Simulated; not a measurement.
Take ScCuO2 (space group P6_3/mmc, No. 194; a = 3.203 Å, c = 11.284 Å) as the base.

The values are results of PBEsol (plane waves to 420 eV, PAW, no spin-orbit coupling), not measurements.

Before the change:

* **Width of the top valence band**: 0.60 eV
* **Volume per atom**: 12.53 Å³
* **Band gap**: 2.33 eV

Modification: cell and atoms relaxed at a pressure of 7.5 GPa.

Question: What happens to the width of the top valence band, volume per atom and band gap?

Answer: The width of the top valence band grows by 0.07 eV, from 0.60 eV to 0.67 eV; the volume per atom decreases by 0.59 Å³ to 11.94 Å³; the band gap decreases by 0.04 eV to 2.29 eV.

Load acts through the strain it causes; cell and atoms are relaxed under it. No phonon test of stability was made. Competing high-pressure phases were not computed. No Hubbard U is applied. The final runs are not spin-polarised.

The program is a quantum-chemistry and plane-wave code.
